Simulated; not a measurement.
Base system: ZnO in the wurtzite structure (space group P6_3mc, No. 186).

```
ZnO
1.0
    3.23518     0.00000     0.00000
   -1.61759     2.80175     0.00000
    0.00000     0.00000     5.21141
Zn O
2 2
Direct
  0.66667   0.33333   0.00241
  0.33333   0.66667   0.50241
  0.66667   0.33333   0.62279
  0.33333   0.66667   0.12279
```

Level of theory: r2SCAN/PAW, without spin-orbit coupling.

For the base:

```
Property                              Value
---------------------  --------------------
Valence-band top at Γ  0.00, 0.00, -0.10 eV
```

Modification: every lattice vector is stretched by 0.15 %; the atoms relax in the strained cell.

Q: What happens to the energy relative to the base?

A: The energy is nearly the same.

Q: What does the calculation give for the valence-band top at Γ after the change?

A: The valence-band top at Γ (three highest levels, from the VBM) stays nearly the same: two degenerate levels at the VBM and a third about 0.1 eV below them. So small a strain hardly changes this splitting.

The levels and masses belong to the bands next to the band gap. Stability against distortions was not tested.
